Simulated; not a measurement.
zinc blende BeTe, (001) cell, strained to ZnSe (held in plane at the lattice of ZnSe): strain +1.22 and +1.22 % in plane, -0.94 % along the normal after relaxing.

```xyz
4
Lattice="4.0540 0.0000 0.0000 0.0000 4.0540 0.0000 0.0000 0.0000 5.6105" Properties=species:S:1:pos:R:3 pbc="T T T"
Be     0.0000     0.0000     0.0000
Te     2.0270     0.0000     1.4026
Be     2.0270     2.0270     2.8053
Te     0.0000     2.0270     4.2079
```

Values marked by level come from PBE (plane waves to 420 eV, PAW); r2SCAN (plane waves to 500 eV, PAW); PBE with spin-orbit coupling (plane waves to 420 eV, PAW); HSE06 (plane waves to 420 eV, PAW). Geometries and values that name no level are of the first. Values not marked SOC have no spin–orbit coupling. Its k-point mesh 8×8×6, Fermi–Dirac width 0.01 eV. HSE06 ran on meshes of its own (5×5×4); its edges and gaps are taken over the mesh and over extra points off it, mostly where PBE has its edges.

All levels ran on one geometry.

```json
[
 {"level": "PBE", "mesh": "8×8×6", "gap (eV)": "1.90", "valence edge over the mean potential (eV)": "0.90", "conduction edge (eV)": "2.80"},
 {"level": "r2SCAN", "mesh": "8×8×6", "gap (eV)": "2.25", "valence edge over the mean potential (eV)": "0.74", "conduction edge (eV)": "2.98"},
 {"level": "HSE06", "mesh": "5×5×4", "gap (eV)": "2.57", "valence edge over the mean potential (eV)": "0.45", "conduction edge (eV)": "3.02"},
 {"level": "PBE+SOC", "mesh": "8×8×6", "gap (eV)": "1.64", "valence edge over the mean potential (eV)": "1.16", "conduction edge (eV)": "2.80"}
]
```
